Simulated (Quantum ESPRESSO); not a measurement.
A self-consistent single point of TlF (Pbcm, 8 atoms in the cell) with Quantum ESPRESSO.

Level of theory: PBEsol-D3(BJ) with three-body term, GBRV 1.5 ultrasoft (PBESOL) pseudopotentials (plane waves; Quantum ESPRESSO).

```xyz
8
Lattice="6.0956 0.0000 0.0000 0.0000 5.4886 0.0000 0.0000 0.0000 5.1830" Properties=species:S:1:pos:R:3 pbc="T T T"
Tl     1.5544     0.0527     1.2957
Tl     4.5412     5.4359     3.8872
Tl     1.5544     2.6916     3.8872
Tl     4.5412     2.7970     1.2957
F      5.2379     0.3447     1.2957
F      0.8576     5.1439     3.8872
F      5.2379     2.3996     3.8872
F      0.8576     3.0890     1.2957
```

Reference input (self-consistent single point, DFT, PBEsol, plane waves, GBRV 1.5 ultrasoft (PBESOL) pseudopotentials): ecutwfc = 40 Ry; ecutrho = 200 Ry; occupations = smearing; smearing = methfessel-paxton; degauss = 0.0073499 Ry; potentials = {Tl: tl_pbesol_v1.2.uspp.F.UPF, F: f_pbesol_v1.4.uspp.F.UPF}; K_POINTS = automatic 3 3 4 0 0 0; conv_thr = 1e-11 Ry; mixing_beta = 0.3. This run's input differs from it in these lines:

```diff
@@ -20,2 +20,5 @@
    degauss = 0.0073499,
+   vdw_corr = 'grimme-d3',
+   dftd3_version = 4,
+   dftd3_threebody = .true.,
 /
```

Output (repeated stretches shortened):

```
     Self-consistent Calculation

     iteration #  1     ecut=    40.00 Ry     beta= 0.30

     negative rho (up, down):  1.973E-01 0.000E+00

     total energy              =    -773.08832767 Ry
     estimated scf accuracy    <       1.14933759 Ry

     iteration #  2     ecut=    40.00 Ry     beta= 0.30

     negative rho (up, down):  1.976E-01 0.000E+00

     total energy              =    -773.32358117 Ry
     estimated scf accuracy    <       0.05369251 Ry

     iteration #  3     ecut=    40.00 Ry     beta= 0.30

     negative rho (up, down):  1.983E-01 0.000E+00

     total energy              =    -773.32717468 Ry
     estimated scf accuracy    <       0.02328730 Ry

   [... 12 blocks of this kind left out ...]

     iteration # 16     ecut=    40.00 Ry     beta= 0.30

     negative rho (up, down):  1.979E-01 0.000E+00

     total energy              =    -773.32960873 Ry
     estimated scf accuracy    <          5.4E-11 Ry

     iteration # 17     ecut=    40.00 Ry     beta= 0.30

     negative rho (up, down):  1.979E-01 0.000E+00
     End of self-consistent calculation

     the Fermi energy is     6.3547 ev

!    total energy              =    -773.32960873 Ry
     estimated scf accuracy    <          8.5E-12 Ry
     smearing contrib. (-TS)   =       0.00000000 Ry
     internal energy E=F+TS    =    -773.32960873 Ry

     DFT-D3 Dispersion         =      -0.09435309 Ry

     convergence has been achieved in  17 iterations

     negative rho (up, down):  1.979E-01 0.000E+00

     Forces acting on atoms (cartesian axes, Ry/au):

     atom    1 type  1   force =    -0.00235655   -0.00198201    0.00000000
     atom    2 type  1   force =     0.00235655    0.00198201    0.00000000
     atom    3 type  1   force =    -0.00235655    0.00198201    0.00000000
     atom    4 type  1   force =     0.00235655   -0.00198201    0.00000000
   [... lines left out ...]
     Total force =     0.007688     Total SCF correction =     0.000011
   [... lines left out ...]

     negative rho (up, down):  1.979E-01 0.000E+00
          total   stress  (Ry/bohr**3)                   (kbar)     P=      -33.29
  -0.00019731   0.00000000   0.00000000          -29.03        0.00        0.00
   0.00000000  -0.00023098   0.00000000            0.00      -33.98        0.00
   0.00000000   0.00000000  -0.00025063            0.00        0.00      -36.87

   JOB DONE.
```

The run converged in 17 iterations. Against the reference run the pressure goes from -2.14 to -3.33 GPa, the largest force hardly changes (0.081 to 0.079 eV/Å) and the gap on the mesh stays at 3.241 eV.

The starting cell comes from a database of published, mostly measured structures (it also holds non-ambient and calculated ones), without a prior relaxation at this level. Spin-orbit coupling is off. With a pressure of about -3 GPa the cell is away from its equilibrium volume at this level.

Cost on one core of a shared machine: roughly 3 min.
